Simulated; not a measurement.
A computed series for PbSe: response to strain

Consider PbSe in the rock salt structure (space group Fm-3m, No. 225).

```
PbSe
1.0
    0.00000     3.10888     3.10888
    3.10888     0.00000     3.10888
    3.10888     3.10888     0.00000
Se Pb
1 1
Direct
  0.00000   0.00000   0.00000
  0.50000   0.50000   0.50000
```

Cartesian axes are those of the cell as printed.

Strains are applied to the cell and any free atomic positions relax.

The values are results of PBE/PAW, spin-orbit coupling left out, not measurements.

Candidates:
(a) tensor shear ε_yz = −0.83 %
(b) uniaxial strain ε_yy = −4.33 %
(c) uniaxial strain ε_zz = +3.59 %

Notes on the quantities. energy relative to the base: free energy F.

Problem. Order them by energy relative to the base, lowest first.

Solution. (a) tensor shear ε_yz = −0.83 % (+0.4 meV/atom), (c) uniaxial strain ε_zz = +3.59 % (+12 meV/atom), (b) uniaxial strain ε_yy = −4.33 % (+25 meV/atom)

Whether these cells are dynamically stable was not tested.
